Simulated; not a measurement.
The reference is PbTe in the rock salt structure (space group Fm-3m, No. 225; a = 6.442 Å).

All numbers come from PBEsol, no spin-orbit coupling.

For the base:

The electron mass is 0.098, 0.098, 0.26 mₑ (at L) and the band gap is 0.65 eV. The volume per atom is 33.42 Å³.

One thing is altered: a hydrostatic pressure of 3 GPa.

Question: Predict the new electron mass.

Answer: The electron mass (principal values) changes from 0.098, 0.098, 0.26 mₑ (at L) to 0.096, 0.096, 0.22 mₑ (at L).

Question: Predict the new band gap.

Answer: The band gap falls by 0.14 eV (0.65 eV → 0.51 eV).

Question: What does the calculation give for the volume per atom after the change?

Answer: The volume per atom decreases by 1.89 Å³, from 33.42 Å³ to 31.53 Å³.

With Pb and Te present, leaving out spin-orbit coupling can change the band edges. Load acts through the strain it causes; cell and atoms are relaxed under it. Masses are band curvatures over ±0.01 Å⁻¹ around the edge. Whether these cells are dynamically stable was not tested.
